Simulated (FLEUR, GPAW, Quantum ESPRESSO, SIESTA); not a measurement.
Code comparison for WS₂ (R3m, 3 atoms in the cell)

Self-consistent single point.

```
WS2
1.0
    1.59244     0.91939     6.48980
   -1.59244     0.91939     6.48980
    0.00000    -1.83879     6.48980
W S
1 2
Direct
  0.00067   0.00067   0.00067
  0.41411   0.41411   0.41411
  0.25392   0.25392   0.25392
```

Shared settings, as Quantum ESPRESSO writes them: occupations = fixed; K_POINTS = automatic 8 8 8 0 0 0. Potentials and cutoffs stand in the table.

```csv
code,model,pressure (GPa),largest force (eV/Å),cutoff
SIESTA,"GGA PBEsol+U, numerical atomic orbitals DZP, PseudoDojo PBEsol standard norm-conserving potentials (rewritten from UPF to PSML)",-1.10,0.215,grid 350 Ry
GPAW,"PBEsol+U, GPAW PAW datasets PBEsol (made by gpaw-setup)",0.13,0.210,550 eV
Quantum ESPRESSO,"PBEsol+U, PseudoDojo standard norm-conserving (PBESOL) pseudopotentials",-2.30,0.085,75 Ry
FLEUR,"PBEsol+U, all-electron FLAPW (FLEUR), scalar-relativistic valence",–,0.480,Kmax 3.9 1/bohr
```

Size of the force on each atom (eV/Å): Sizes of forces hide their directions: on both S atoms, Quantum ESPRESSO's forces point opposite to those of SIESTA and GPAW.

```
code                 W1     S2     S3
----------------  -----  -----  -----
SIESTA            0.004  0.213  0.215
GPAW              0.005  0.205  0.210
Quantum ESPRESSO  0.005  0.085  0.080
FLEUR             0.005  0.475  0.480
```

Hubbard term: U W-5d 6 eV (on ortho-atomic projectors in Quantum ESPRESSO).

A dash marks a value that a program does not give, or that is left out as unsure.

On SIESTA's run: spin-orbit coupling is off. Spin polarisation is off. The U value is a test value, and with U on an open shell several self-consistent states can exist.

The spread over the programs that give each value: pressure within 2.43 GPa; size of the largest force within 0.395 eV/Å, whatever its direction.

SIESTA uses small atom-centred bases, whose incompleteness enters pressures, forces and empty levels differently from a plane-wave cutoff. FLEUR treats all electrons, but the usual bases taken here (sphere radii, linearisation, local orbitals, empty states) were not tested for convergence, so the values are no reference for the others. The same U acts on different projectors in each program, which moves gaps, moments and pressures.

This mesh misses zone-boundary points where a band edge of such crystals can lie, so no gaps are given.

The starting cell comes from a database of computed structures (which also holds hypothetical and non-ambient phases and stackings), without a prior relaxation at this level.

Left out of this page: unnamed code (on a method kept out of this collection).
